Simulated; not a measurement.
## Pressure series in hypothetical fluorite HfSi2

Take HfSi₂ in the fluorite structure (space group Fm-3m, No. 225; a hypothetical phase, not in the database extracts checked) as the base.

```yaml
crystal:
  lattice:
    - [0.00000, 3.09148, 3.09148]
    - [3.09148, 0.00000, 3.09148]
    - [3.09148, 3.09148, 0.00000]
  atoms:
    - { symbol: Hf, position: [0.00000, 0.00000, 0.00000] }
    - { symbol: Si, position: [0.25000, 0.25000, 0.25000] }
    - { symbol: Si, position: [0.75000, 0.75000, 0.75000] }
```

Cell and atoms are relaxed at each pressure.

Level of theory: Kohn–Sham DFT with the PBEsol functional, run with PAW and 420 eV plane waves, no spin-orbit coupling.

Notes on the quantities. enthalpy: H = E + PV relative to the base's energy.

| variant | enthalpy | shortest interatomic distance |
|---|---|---|
| base | – | 2.677 Å |
| pressure −2 GPa | -0.25 eV/atom | 2.698 Å |
| pressure −1 GPa | -0.12 eV/atom | 2.688 Å |
| pressure 3 GPa | +0.36 eV/atom | 2.649 Å |
| pressure 7 GPa | +0.83 eV/atom | 2.615 Å |
| pressure 15 GPa | +1.72 eV/atom | 2.561 Å |
| pressure 30 GPa | +3.26 eV/atom | 2.484 Å |
| pressure 50 GPa | +5.13 eV/atom | 2.409 Å |
| pressure 75 GPa | +7.27 eV/atom | [?] |
| pressure 100 GPa | +9.25 eV/atom | 2.286 Å |

**Question.** Complete the table.

**Answer.** 
- pressure 75 GPa, shortest interatomic distance: 2.340 Å

Load acts through the strain it causes; cell and atoms are relaxed under it. No phonon test of stability was made. No other phases were tried under pressure. The final runs are not spin-polarised.
